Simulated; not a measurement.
# Worked example: self-consistent single point of ZnO (P6_3mc, 4 atoms in the cell) in the unnamed code

Computed with PBE (plane waves, PAW; the unnamed code).

Input as run:

Unnamed-code input:
```yaml
crystal:
  lattice:
    - [1.62987500, -2.82302600, 0.00000000]
    - [1.62987500, 2.82302600, 0.00000000]
    - [0.00000000, 0.00000000, 5.22563000]
  atoms:
    - { symbol: Zn, position_ang: [1.62987500, -0.94100869, 2.61281500] }
    - { symbol: Zn, position_ang: [1.62987500, 0.94100869, 0.00000000] }
    - { symbol: O, position_ang: [1.62987500, -0.94100869, 4.60900566] }
    - { symbol: O, position_ang: [1.62987500, 0.94100869, 1.99619066] }
basis:
  ecutwfc: 420.0
kpoints:
  mp_grid:
    grid: [9, 9, 5]
hamiltonian:
  xc: pbe
  pseudopotentials:
    kind: paw
scf:
  occupations:
    method: fermi_dirac
    width: 0.02
output:
  forces: true
  eigenvalues: true
  stress: true
```

Output, abridged:

```
WARN dft: RAYON_NUM_THREADS=1 ignored (pool sized by the plan → 1); use --threads N
Pseudopotentials: kind: paw
Pseudopotential: Zn, paw, valence charge 12
Pseudopotential: O, paw, valence charge 6
Crystal: 4 atoms, lattice volume = 48.088 Å³
Basis set: ecut = 420 eV, 965 PW (Γ), exchange–correlation on 48×48×72 points (8 copies of the dense FFT grid, shifted against one another)
Bands: 22, of which v1, the nominal top of the filled ones, is band 18 counted from 1 (17 counted from 0)
Symmetry: 12 space group operations
Space group: P63mc (ITA 186), of the structure as read, at distance tolerance 3.6e-5 Å
k-points: 36 of 405 (time reversal used)
Initial density: superposition of atomic densities (neutral atoms: chi_scale 0, normalization atom), corrected by the library's trained network
Initial wavefunctions: pseudopotential atomic-orbital guess
Eigensolver: davidson
Functional: x = pbe(κ = 0.804, μ = 0.2195149727645171), c = pbe(β = 0.06672455060314922)
SCF iter   1: F=—  HF=-7773.678208 eV  |F-HF|=—  |Δ(HF+E_count)|=         —  Δρ=6.50e-4  dr2=6.13e-5  ethr=1.77e-3  ⟨swp⟩=6.0  Hψ=3592  notcnv=0
all-band conjugate gradients solve this SCF's bands
preconditioner: auto → Resta (q_TF=auto, 2.600 Å⁻¹)
SCF iter   2: F=—  HF=-7773.679480 eV  |F-HF|=—  |Δ(HF+E_count)|=   1.27e-3  Δρ=4.09e-4  dr2=2.69e-5  ethr=1.70e-7  ⟨swp⟩=2.9  Hψ=2134  notcnv=0
SCF iter   3: F=—  HF=-7773.679550 eV  |F-HF|=—  |Δ(HF+E_count)|=   7.00e-5  Δρ=2.43e-4  dr2=1.25e-5  ethr=7.46e-8  ⟨swp⟩=2.0  Hψ=1368  notcnv=0
SCF iter   4: F=—  HF=-7773.679595 eV  |F-HF|=—  |Δ(HF+E_count)|=   4.49e-5  Δρ=7.88e-5  dr2=1.65e-6  ethr=3.49e-8  ⟨swp⟩=2.0  Hψ=1363  notcnv=0
SCF iter   5: F=—  HF=-7773.679599 eV  |F-HF|=—  |Δ(HF+E_count)|=   3.92e-6  Δρ=2.24e-5  dr2=1.67e-7  ethr=4.59e-9  ⟨swp⟩=2.0  Hψ=1386  notcnv=0
SCF iter   6: F=-7773.679599 eV  HF=-7773.679599 eV  |F-HF|=2.70e-8  |Δ(HF+E_count)|=   3.47e-7  Δρ=1.45e-5  dr2=8.12e-8  ethr=2.78e-10  ⟨swp⟩=5.3  Hψ=3578  notcnv=0
SCF 1 converged in 6 iterations: F = -7773.679599 eV  dr2 = 8.12e-8
SCF converged after 6 iterations
Free energy (F): -7773.679599 eV
Harris-Foulkes:  -7773.679599 eV  (|F-HF|=2.70e-8)
Internal energy: -7773.679599 eV  (E = F + TS)
E sigma→0 (E₀):  -7773.679599 eV
Fermi energy:    7.474686 eV
--- Per-component energies (eV) ---
  E_band       = 61.314212
  E_kinetic    = 611.401257
  E_local      = -4018.856149  (includes V_loc(G=0)·N_el)
  E_nonlocal   = 1335.385575
  E_hartree    = 1651.348328
  E_xc         = -419.826460
  E_vxc        = -289.682752  (∫ρ·V_xc dr)
  E_paw        = -3980.590089  (= ΣΔE_a)
  E_vpaw       = -879.631944  (= ΣTr[D̂ρ^β])
  E_aug_tail   = 0.004148  (compensation charges beyond the density's cutoff)
  E_ewald      = -2952.546208
  E_smearing   = -0.000000  (= −TS)
  E_closure    = -0.000000  (closes the sum)
  Σ components = -7773.679599   (vs F -7773.679599, Δ=0.00e0)
--- Forces (eV/Å), atoms counted from 1 ---
  atom   1  Zn    -0.00000000     0.00000000     0.03616281
  atom   2  Zn    -0.00000000    -0.00000000     0.03616281
  atom   3  O      0.00000000    -0.00000000    -0.03618526
  atom   4  O     -0.00000000     0.00000000    -0.03618526
  max |Σ_I F_I| component: 4.49e-5 eV/Å
--- Stress (GPa, compression-positive) ---
        3.335459       0.000000       0.000000
        0.000000       3.335459       0.000000
       -0.000000       0.000000       3.517974
  P = ⅓ Tr σ = 3.3963 GPa (33.963 kbar)
  The stress holds the Pulay correction. Without it, at fixed plane waves, as pw.x and ABINIT print it: P = 2.6674 GPa
--- Band table (eV; the first three rows and the last of 36) ---
  k-point 0: bands = ["-10.9221", "-10.2080", "1.4075", "1.4075", "1.4907", "1.5559", "1.5885", "1.5885", "2.5626", "2.5626", "2.7688", "2.7688", "3.0523", "6.3015", "6.3015", "6.9808", "7.0724", "7.0724", "7.8612", "12.2477", "15.2831", "19.8948"]
  k-point 1: bands = ["-10.8572", "-10.2796", "1.3933", "1.4166", "1.4166", "1.4213", "1.5622", "1.5622", "2.5895", "2.5895", "2.7572", "2.7572", "3.4861", "6.2742", "6.3767", "6.3767", "7.0010", "7.0010", "8.6958", "11.9239", "15.5765", "19.8550"]
  k-point 2: bands = ["-10.6841", "-10.4636", "1.2455", "1.2873", "1.4481", "1.4481", "1.5031", "1.5031", "2.6532", "2.6532", "2.7177", "2.7177", "4.3655", "5.3265", "6.5721", "6.5721", "6.8109", "6.8109", "9.9160", "11.0703", "16.4595", "17.9433"]
  k-point 35: bands = ["-10.0791", "-10.0791", "1.4468", "1.4468", "1.5541", "1.7486", "2.1661", "2.1661", "2.5538", "2.5892", "3.0489", "3.0489", "3.4071", "3.4071", "4.1028", "4.6830", "5.8097", "5.8097", "14.9608", "14.9608", "15.0421", "15.1474"]
```

The run converged in 6 iterations.

The starting cell has typed, rounded lattice constants, without a prior relaxation at this level. Its lattice was rescaled by up to half a per cent. With a pressure of about 3 GPa the cell is away from its equilibrium volume at this level. The unnamed code's pressure includes its estimate of the finite-basis (Pulay) stress. Without the estimate this run gives 2.67 GPa.
